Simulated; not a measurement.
A computed series for TlBr: response to strain

Take TlBr in the CsCl type structure (space group Pm-3m, No. 221; a = 3.8395 Å) as the base. Axes: x, y, z lie along the cube axes.

Strains are applied to the cell and any free atomic positions relax; under biaxial strain the out-of-plane vector relaxes too.

The values are results of LDA (PAW; 420 eV plane waves; spin-orbit coupling left out), not measurements.

| case | electron mass | gap character | ratio −ε⊥/ε∥ | band gap |
|---|---|---|---|---|
| base | 0.12 mₑ along k, 0.19 mₑ across (at X) | – | – | 1.37 eV |
| biaxial strain −2.00 %, plane normal [001], relaxed out of plane | – | indirect, Z → X | 1.04 | 1.12 eV |
| biaxial strain −1.00 %, plane normal [001], relaxed out of plane | 0.11 mₑ along k, 0.18 mₑ across (at X) | indirect, Z → X | 1.01 | 1.24 eV |
| biaxial strain −0.50 %, plane normal [001], relaxed out of plane | 0.11 mₑ along k, 0.18 mₑ across (at X) | indirect, Z → X | – | … |
| biaxial strain +0.50 %, plane normal [001], relaxed out of plane | 0.11 mₑ along k, 0.19 mₑ across | indirect, X → Z | – | 1.33 eV |
| biaxial strain +1.00 %, plane normal [001], relaxed out of plane | 0.11 mₑ along k, 0.19 mₑ across | indirect, X → Z | 0.99 | 1.29 eV |
| biaxial strain +1.50 %, plane normal [001], relaxed out of plane | 0.11 mₑ along k, 0.19 mₑ across | indirect, X → Z | 0.97 | 1.26 eV |
| biaxial strain +2.00 %, plane normal [001], relaxed out of plane | 0.11 mₑ along k, 0.19 mₑ across | indirect, X → Z | 0.95 | 1.24 eV |
| biaxial strain +2.50 %, plane normal [001], relaxed out of plane | 0.11 mₑ along k, 0.19 mₑ across | indirect, X → Z | 0.93 | 1.21 eV |
| biaxial strain +3.00 %, plane normal [001], relaxed out of plane | 0.11 mₑ along k, 0.19 mₑ across | indirect, X → Z | 0.90 | 1.19 eV |

Q: Some entries are withheld; estimate them.

A: 
- biaxial strain −0.50 %, plane normal [001], relaxed out of plane, band gap: 1.31 eV

Spin-orbit coupling, missing from the scalar runs, can matter with Tl. Effective masses come from finite differences of ±0.01 Å⁻¹. Along k means along the line from Γ to the band edge. No phonon test of stability was made. Labels are those of the standard path for the cell's own space group.
